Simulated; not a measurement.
LaAs (Fm-3m), PBEsol, DFPT electron-phonon coupling, linearised Boltzmann equation: phonon-limited resistivity 67.9 μΩ·cm at 300 K, 88.3 μΩ·cm at 400 K.

Task: Estimate the electronic thermal conductivity at 300 K by the Wiedemann-Franz law (L₀ = 2.44×10⁻⁸ W·Ω/K²).

Result: L₀T/ρ = 2.44×10⁻⁸ × 300/(67.9×10⁻⁸) = 10.8 W/(m·K). Inelastic scattering lowers the true Lorenz number near and below the Debye temperature, while in a semimetal such as this electrons and holes that carry heat together can raise it, so L₀ gives only an estimate.

Task: What is the classical skin depth at 100 GHz (nonmagnetic, μ₀ = 1.257×10⁻⁶ H/m)?

Result: δ = √(ρ/(π f μ₀)) = 1310 nm.

Task: What temperature coefficient of resistance follows, and how does it compare with 1/T?

Result: (ρ₄₀₀ − ρ₃₀₀)/(100 K × ρ₃₀₀) = 3.00×10⁻³ K⁻¹, against 1/T = 3.33×10⁻³ K⁻¹ for a resistivity proportional to T. The electron mesh isn't fine enough to settle so small a difference. Impurities would add a constant to the resistivity and lower the coefficient.

A metal at this level (no band gap). Only scattering by harmonic phonons is included (no impurities, grain boundaries, electron-electron scattering or thermal expansion). Spin-orbit coupling is left out. Few carriers conduct, so the values hang on small band overlaps. The run warned that the eigensolver left some states short of its tolerance. Halving the electron mesh (24x24x24) moves the resistivity by up to 2 % at 300 K, but by 7 % at 800 K and 10 % at 50 K, so its slope with temperature is less certain than its value at 300 K. Smearing 0.20 eV; phonons on a 4x4x4 q mesh, which this run doesn't test.

Formula and space group known from diffraction (Crystallography Open Database), not checked to be the room-temperature form: LaAs (Fm-3m).
